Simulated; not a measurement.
**Effect of uniaxial strain ε_yy = +1.23 % on SnSe2**

The reference is SnSe$_{2}$ in the CdI2 type structure (space group P-3m1, No. 164; a = 3.794 Å, c = 5.742 Å; layered, stacked along the Cartesian z axis). Axes: x lies along a and z along c of the hexagonal cell.

One thing is altered: the cell is stretched by 1.23 % along y with no lateral relaxation, atoms relaxed at fixed cell.

Level of theory: plane-wave PAW DFT at the PBEsol-D3(BJ) level (unnamed code 420 eV), without spin-orbit coupling, earlier PAW set. Γ-centred 10×10×6 mesh, Fermi–Dirac width 0.05 eV.

The space group becomes C2/m (No. 12) (base: P-3m1 (No. 164)) and the shortest interatomic distance grows by 0.006 bohr, from 5.109 bohr to 5.115 bohr. The energy goes up by 1.2 meV/atom and the band gap remains zero. The stress (xx, yy, zz, yz, xz, xy; compression positive) amounts to (-0.4, -1.3, -0.4, 0.0, 0.0, 0.0) GPa (rough).

A case with no gap was solved on a k-mesh chosen for an insulator, which is coarse for it. Without a gap, meshes like the base's 10×10×6 leave anisotropic stresses uncertain by several tenths of a GPa, and small strain energies with them. No phonon test of stability was made. All final runs are without spin polarisation. Gaps under 0.05 eV, about the width of the smearing, are given as zero. A zero or small gap of SnSe2 can be the functional's error rather than a property of the material.
